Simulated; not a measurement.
Base system: KNbO3 (space group P4mm, No. 99; a = 3.9920 Å, c = 4.2285 Å).

(Cell as relaxed with PBE.)

Levels (PAW, earlier PAW set): PBE (420 eV, no SOC); r2SCAN (500 eV, without spin-orbit coupling).

Each level relaxes its own structure.

```csv
base,PBE,r2SCAN
volume per atom,13.48 Å³,12.99 Å³
lattice parameter a,7.544 bohr,7.512 bohr
band gap,1.60 eV,2.01 eV
```

The change: a hydrostatic pressure of 30 GPa.

```json
[
 {"quantity": "band gap", "PBE": "1.80 eV", "r2SCAN": "?"},
 {"quantity": "volume per atom", "PBE": "11.48 Å³", "r2SCAN": "?"},
 {"quantity": "shift of the gap caused by the change", "PBE": "+0.20 eV", "r2SCAN": "?"},
 {"quantity": "smallest direct gap", "PBE": "2.44 eV", "r2SCAN": "?"}
]
```

Q: Given the PBE results, estimate those of r2SCAN.

A: 
- band gap, r2SCAN: 2.24 eV
- volume per atom, r2SCAN: 11.34 Å³
- shift of the gap caused by the change, r2SCAN: +0.23 eV
- smallest direct gap, r2SCAN: 2.90 eV

PBE's band gap lies 0.44 eV below r2SCAN's; PBE's volume per atom lies 0.146 Å³ above r2SCAN's (1.3 %); PBE's shift of the gap caused by the change lies 0.03 eV below r2SCAN's; PBE's smallest direct gap lies 0.46 eV below r2SCAN's. Neither level is exact; r2SCAN is the comparison here, not a measurement.

Load acts through the strain it causes; cell and atoms are relaxed under it. Stability against distortions was not tested. Competing high-pressure phases were not computed. This is not the structure that KNbO3 has at room temperature and ambient pressure.
